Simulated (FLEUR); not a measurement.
Input and output of a self-consistent single point for HgS (F-43m, 2 atoms in the cell) (FLEUR).

Level of theory: PBE, all-electron FLAPW (FLEUR), scalar-relativistic valence with spin-orbit coupling in second variation run with FLEUR.

```yaml
crystal:
  lattice:
    - [0.00000, 2.92500, 2.92500]
    - [2.92500, 0.00000, 2.92500]
    - [2.92500, 2.92500, 0.00000]
  atoms:
    - { symbol: Hg, position: [0.00000, 0.00000, 0.00000] }
    - { symbol: S, position: [0.25000, 0.25000, 0.25000] }
```

Reference input (self-consistent single point, DFT, PBE, all-electron FLAPW (FLEUR), scalar-relativistic valence): Kmax = 4.6 1/bohr; GmaxXC = 16.1 1/bohr; xcFunctional = pbe; jspins = 1; l_soc = F; mode = hist; fermiSmearingEnergy = 0.00036749 Htr; mesh (inpgen div1-3) = 5 5 5; inpgen gamma flag = false; Gmax = 16.1 1/bohr; numbands = 0; maxIterBroyd = 40. This run's input differs from it in these lines:

```diff
@@ -15,2 +15,3 @@
 &kpt div1=5 div2=5 div3=5 /
+&soc 0.0 0.0 /
 &end /
@@ -28,5 +29,5 @@
       <magnetism jspins="1"/>
-      <soc l_soc="F" theta="0.0" phi="0.0" spav="F"/>
+      <soc l_soc="T" theta="0.0" phi="0.0" spav="F"/>
       <expertModes spex="0" secvar="F"/>
-      <geometryOptimization l_f="T" forcealpha="1.0" forcemix="BFGS" epsdisp="0.00001" epsforce="0.00001"/>
+      <geometryOptimization l_f="F" forcealpha="1.0" forcemix="BFGS" epsdisp="0.00001" epsforce="0.00001"/>
       <ldaU l_linMix="F" mixParam="0.05" spinf="1.0"/>
```

Output (repeated stretches shortened):

```
 Iteration:     1   Distance:      12.48114450 me/bohr^3
 Iteration:     2   Distance:      11.29142941 me/bohr^3
 Iteration:     3   Distance:       5.67125589 me/bohr^3
 Iteration:     4   Distance:       2.02402202 me/bohr^3
 Iteration:     5   Distance:       1.07025295 me/bohr^3
   [... 5 lines left out ...]
 Iteration:    11   Distance:       0.00049963 me/bohr^3
 Iteration:    12   Distance:       0.00047624 me/bohr^3
 Iteration:    13   Distance:       0.00006424 me/bohr^3
 Iteration:    14   Distance:       0.00000792 me/bohr^3
 Run finished successfully
 Stop message:
   all done

[file out, last iteration]
             iter=     14
[...]
          total density-effective poten   -3.5416475455E+04
          total charge density-energy d   -3.9937208296E+02
 Updated energy parameters for spin:           1
[...]
 fermi energy and band-weighting factors:
   [... 7 lines left out ...]

[...]
FERMIE:
          first approx. to ef    (T=0)  :   0.350624 htr   (energy of the highest occ. eigenvalue)
          number of occ. states  (T=0)  :        792
          first approx. to seigv (T=0)  : -18.674151 htr
          sum of weights of occ. states :  24.000000
          sum of semicore charge        :   0.000000 e
FERHIS:  Fermi-Energy by histogram:
          bandgap                     :   0.004704 htr
   [... lines left out ...]
          charge neutrality (T=0)     :   0.000000    (zero if the highest occ. eigenvalue is "entirely" occupied)
     EF_NEWTON:  Adjust Fermi-Energy by Newton-Method.
 Direct bandgap for spin            1 :    4.7042688145298994E-003  Htr
 ---->    free energy=                    -20061.0539529169 htr
   [... lines left out ...]
 TOTAL FORCE FOR ATOM TYPE=  2  X=  2.764   Y=  2.764   Z=  2.764
                       FX_TOT= 0.000000 FY_TOT= 0.000000 FZ_TOT= 0.000000
No new postions, force convergence required= 0.00001; max force distance= 0.00000
---->    distance of charge densities for spin  1                 it=   14:     0.000008 me/bohr**3
GENERALIZED ANDERSON MIXING: alpha=   0.05000 History-length=13
     ******* it= 14  is completed********
```

The run converged in 14 iterations. The band gap in the log is taken only over the points of the coarse 5 × 5 × 5 mesh, so the true PBE gap can be smaller. The forces vanish by symmetry, so their zeros don't show that the lattice constant is relaxed. 

The starting cell has typed, rounded lattice constants, without a prior relaxation at this level. Values depend on the basis (sphere radii, cutoffs, local orbitals), which need not be converged.

Cost on one core of a shared machine: roughly 2 min.
